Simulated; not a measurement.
Start from AlP in the zinc blende structure (space group F-43m, No. 216).

```
CELL_PARAMETERS angstrom
      0.00000     2.73516     2.73516
      2.73516     0.00000     2.73516
      2.73516     2.73516     0.00000
ATOMIC_POSITIONS crystal
  P  0.25000 0.25000 0.25000
  Al 0.00000 0.00000 0.00000
```

Cartesian axes are those of the cell as printed.

Levels (PAW, earlier PAW set): PBEsol (420 eV, without spin-orbit coupling); r2SCAN (500 eV, no spin-orbit coupling).

Its gap is 1.45 eV with PBEsol and 1.92 eV with r2SCAN.

It is then changed as follows: uniaxial stress, 8 GPa tension along x; all other stress components relax to zero.

With PBEsol the gap becomes 1.15 eV.

**Question.** If the r2SCAN correction stayed the same, what would the r2SCAN gap be, and what does the r2SCAN run give?

**Answer.** A rigid correction of +0.47 eV gives 1.62 eV. The r2SCAN run gives 1.59 eV, so the two effects roughly add.

Single points use the geometry relaxed with PBEsol. Load acts through the strain it causes; cell and atoms are relaxed under it. Beyond what the load breaks, stability against distortions was not tested.
